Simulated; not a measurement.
zinc blende BeTe, (111) cell, strained to Si (held in plane at the lattice of Si): strain -3.42 and -3.42 % in plane, +1.37 % along the normal after relaxing.

```xyz
6
Lattice="3.8679 0.0000 0.0000 -1.9339 3.3497 0.0000 0.0000 0.0000 9.9444" Properties=species:S:1:pos:R:3 pbc="T T T"
Be     0.0000     0.0000     0.0201
Te     0.0000     0.0000     2.4660
Be     0.0000     2.2331     3.3349
Te     0.0000     2.2331     5.7808
Be     1.9339     1.1166     6.6498
Te     1.9339     1.1166     9.0956
```

Methods: PBE (plane waves to 420 eV, PAW); PBE with spin-orbit coupling (plane waves to 420 eV, PAW); HSE06 (plane waves to 420 eV, PAW). Geometries and values that name no level are of the first. Values not marked SOC have no spin–orbit coupling. Its k-point mesh 9×9×3, Fermi–Dirac width 0.01 eV. HSE06 ran on meshes of its own (6×6×2); its edges and gaps are taken over the mesh and over extra points off it, mostly where PBE has its edges.

All levels ran on one geometry.

```json
[
 {"level": "PBE", "mesh": "9×9×3", "gap (eV)": "1.67", "valence edge over the mean potential (eV)": "1.49", "conduction edge (eV)": "3.16"},
 {"level": "HSE06", "mesh": "6×6×2", "gap (eV)": "?", "valence edge over the mean potential (eV)": "?", "conduction edge (eV)": "?"},
 {"level": "PBE+SOC", "mesh": "9×9×3", "gap (eV)": "1.37", "valence edge over the mean potential (eV)": "1.79", "conduction edge (eV)": "3.17"}
]
```

Fill in the missing entries.


- HSE06, gap (eV): 2.33
- HSE06, valence edge over the mean potential (eV): 1.05
- HSE06, conduction edge (eV): 3.38
